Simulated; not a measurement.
Response to strain in BAs

Start from BAs in the zinc blende structure (space group F-43m, No. 216; a = 4.784 Å). Axes: x, y, z lie along the cube axes.

Strains are applied to the cell and any free atomic positions relax; under biaxial strain the out-of-plane vector relaxes too.

Computed with r2SCAN (plane waves to 500 eV, PAW, no spin-orbit coupling).

Candidates:
(a) biaxial strain +1.67 %, plane normal [111], relaxed out of plane
(b) biaxial strain +1.25 %, plane normal [111], relaxed out of plane
(c) biaxial strain +2.50 %, plane normal [111], relaxed out of plane
(d) biaxial strain +0.83 %, plane normal [111], relaxed out of plane
(e) biaxial strain +0.42 %, plane normal [111], relaxed out of plane

Q: Order them by out-of-plane strain, lowest first.

A: (c) biaxial strain +2.50 %, plane normal [111], relaxed out of plane (-0.48 %), (a) biaxial strain +1.67 %, plane normal [111], relaxed out of plane (-0.33 %), (b) biaxial strain +1.25 %, plane normal [111], relaxed out of plane (-0.25 %), (d) biaxial strain +0.83 %, plane normal [111], relaxed out of plane (-0.17 %), (e) biaxial strain +0.42 %, plane normal [111], relaxed out of plane (-0.09 %)

Whether these cells are dynamically stable was not tested.

The program is a code for electronic structure.
